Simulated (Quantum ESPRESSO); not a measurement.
```
CELL_PARAMETERS angstrom
      4.19336     0.00000     0.00000
      0.00000     4.19336     0.00000
      0.00000     0.00000     4.19336
ATOMIC_POSITIONS crystal
  La 0.00000 0.00000 0.01192
  Pt 0.00000 0.50000 0.50000
  Pt 0.50000 0.00000 0.50000
  Pt 0.50000 0.50000 0.00000
```

Method of the run: LDA (PZ), GBRV 1.5 ultrasoft (LDA) pseudopotentials (plane waves; Quantum ESPRESSO).

The set-up and first iterations of a Quantum ESPRESSO log for LaPt3 (P4mm, 4 atoms in the cell):

```
     Message from routine iosys:
     BEWARE:  force calculation with tetrahedra (not recommanded)
     Message from routine iosys:
     BEWARE: stress calculation with tetrahedra (not recommanded)
     Message from routine setup:
     using ibrav=0 with symmetry is DISCOURAGED, use correct ibrav instead
     [opt_tetra]  Optimized tetrahedron method is used.
     G-vector sticks info
     --------------------
     sticks:   dense  smooth     PW     G-vecs:    dense   smooth      PW
     Sum        1597     793    241                47937    17071    2777

     bravais-lattice index     =            0
     lattice parameter (alat)  =       7.9243  a.u.
     unit-cell volume          =     497.6024 (a.u.)^3
     number of atoms/cell      =            4
     number of atomic types    =            2
     number of electrons       =        59.00
     number of Kohn-Sham states=           36
     kinetic-energy cutoff     =      40.0000  Ry
   [... lines left out ...]
     Q(r) pseudized with  8 coefficients,  rinner =    1.300   1.300   1.300
                                                       1.300   1.300

     atomic species   valence    mass     pseudopotential
     La               11.00   138.90550     La( 1.00)
     Pt               16.00   195.08400     Pt( 1.00)

      8 Sym. Ops. (no inversion) found

   Cartesian axes

     site n.     atom                  positions (alat units)
         1        La     tau(   1) = (   0.0000000   0.0000000   0.0119240  )
         2        Pt     tau(   2) = (   0.0000000   0.5000000   0.5000000  )
         3        Pt     tau(   3) = (   0.5000000   0.0000000   0.5000000  )
         4        Pt     tau(   4) = (   0.5000000   0.5000000   0.0000000  )

     number of k points=    18 (tetrahedron method)
                       cart. coord. in units 2pi/alat
        k(    1) = (   0.0000000   0.0000000   0.0000000), wk =   0.0160000
        k(    2) = (   0.0000000   0.0000000   0.2000000), wk =   0.0320000
        k(    3) = (   0.0000000   0.0000000   0.4000000), wk =   0.0320000
   [... 15 lines left out ...]

     Dense  grid:    47937 G-vectors     FFT dimensions: (  45,  45,  45)

     Smooth grid:    17071 G-vectors     FFT dimensions: (  32,  32,  32)

     Initial potential from superposition of free atoms

     starting charge      57.4713, renormalised to      59.0000

     negative rho (up, down):  6.410E-01 0.000E+00
     Self-consistent Calculation

     iteration #  1     ecut=    40.00 Ry     beta= 0.50

     negative rho (up, down):  5.021E-01 0.000E+00

     total energy              =    -724.93350412 Ry
     estimated scf accuracy    <      16.51340872 Ry

     iteration #  2     ecut=    40.00 Ry     beta= 0.50

     negative rho (up, down):  5.170E-01 0.000E+00

     total energy              =    -732.99364238 Ry
     estimated scf accuracy    <      21.82653656 Ry

     iteration #  3     ecut=    40.00 Ry     beta= 0.50

     negative rho (up, down):  5.192E-01 0.000E+00

     total energy              =    -734.82405362 Ry
     estimated scf accuracy    <       2.02769884 Ry
```

Task: Will this run converge, and how will it end?

Result: The run ended unconverged after 100 iterations. It gives no final result for the task that was set. Warnings to mind: c_bands:  1 eigenvalues not converged. The log goes on:

```
   [... 95 blocks of this kind left out ...]

     iteration # 99     ecut=    40.00 Ry     beta= 0.50

     negative rho (up, down):  5.706E-01 0.000E+00

     total energy              =    -734.85583837 Ry
     estimated scf accuracy    <       0.00000217 Ry

     iteration #100     ecut=    40.00 Ry     beta= 0.50

     negative rho (up, down):  5.706E-01 0.000E+00

     total energy              =    -734.85583835 Ry
     estimated scf accuracy    <       0.00000223 Ry
     End of self-consistent calculation

     convergence NOT achieved after 100 iterations: stopping

   JOB DONE.
```

The starting cell comes from a database of computed structures (which also holds hypothetical and non-ambient phases and stackings), without a prior relaxation at this level. Its lattice was rescaled by up to half a per cent. One atom was moved a little off its site on purpose. Spin-orbit coupling is off.

The run was DFT, LDA (PZ), plane waves, GBRV 1.5 ultrasoft (LDA) pseudopotentials. Main settings of its input:

ecutwfc: 40 Ry
ecutrho: 320 Ry
occupations: tetrahedra_opt
potentials: {La: la_lda_v1.uspp.F.UPF, Pt: pt_lda_v1.4.uspp.F.UPF}
K_POINTS: automatic 5 5 5 0 0 0
conv_thr: 1e-10 Ry
mixing_beta: 0.5
